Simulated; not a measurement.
Surface: MgO(100), 3x3 primitive surface cells, 3 layers, lowest layer fixed; cell 8.9 x 8.9 Å; about 4 Å thick over the host's atoms, 18 atoms held. These are PBE-D3(BJ) (plane waves to 420 eV, PAW) values and carry that method's errors. Sampling: 1x1x1 k points. The slab states were run without spin polarisation. No spin-orbit coupling. No Hubbard U. Results hold for this slab, coverage and mesh. All energies are electronic energies at 0 K, without vibrations. Each state was relaxed from one prepared geometry.

One WF6 a cell is brought to MgO(100). Relaxed result near the molecule:

```csv
atom,x (Å),y (Å),z (Å)
O(1),1.487,1.479,5.265
Mg(18),2.982,-0.016,5.265
O(19),4.478,1.479,5.277
Mg(24),2.982,2.974,5.265
W(a0),2.516,1.471,8.904
F(a1),2.939,2.789,7.634
F(a2),2.109,0.143,10.133
F(a3),2.103,2.792,10.139
F(a4),2.945,0.160,7.629
F(a5),4.284,1.474,9.469
F(a6),0.762,1.468,8.296
```

Task: What is the energy change on arrival against the free WF6 and the slab before, and how much of it is dispersion?

Result: -0.55 eV (negative: bound); the D3 term gives -0.47 eV of it. Closest contacts to the surface: Mg(18)-F(a4) 2.37 Å, Mg(24)-F(a1) 2.38 Å. The molecule stays intact on arrival: W keeps all six F atoms.
